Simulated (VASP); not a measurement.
**Lattice constant a of rock-salt alkali halides: PBEsol against PBE**

VASP (plane waves, PAW); cells keep the symmetry of their structure type. Static lattice, each level at its own minimum.

Here x stands for PBE a and y for PBEsol less PBE.

```
solid  PBE a (Å)  PBEsol less PBE (Å)  cut-off (eV)
-----  ---------  -------------------  ------------
LiF        4.069               -0.055           520
NaF        4.705               -0.068           520
KF         5.433               -0.113           520
LiBr       5.511               -0.097           520
KCl        6.389               -0.136           520
NaI        6.532               -0.123           520
RbCl       6.704                    ?           520
RbBr       7.022               -0.171           520
KI         7.190               -0.173           520
```

Fit y against x with a straight line, and predict the withheld value at x = 6.704.

With u = x - 5.9, the rows have u = -1.8310, -1.1950, -0.4670, -0.3890, 0.4890, 0.6320, 1.1220, 1.2900. Means: u -0.043625, y -0.1170. About the means, the sum of products is -0.32764 and the sum of squares of u is 8.6963; the slope is their ratio. Least squares gives y = -0.1186 - 0.03768·u. Residuals (row less fit): -0.0054, 0.0056, -0.0120, 0.0069, 0.0010, 0.0194, -0.0101, -0.0058; standard error 0.0113 (degrees of freedom: 6). The slope is -0.0377 with a standard error of 0.0038. At the withheld row, u = 0.8040, so y = -0.1186 - 0.03768 × 0.8040 = -0.1489 Å. The calculation gives -0.154 Å, 0.0051 Å below the prediction (4.3 % of the range of y in the table). The row lies between fitted rows. From the scatter of the fitted rows alone, a prediction at this place has a standard error of 0.0124 Å, so the miss is 0.4 times that.

The rows are a random draw from the solids of this series computed here; series whose standard error about the line passes 12 to 30 % of the range of y, or with no trend, aren't shown in this form.
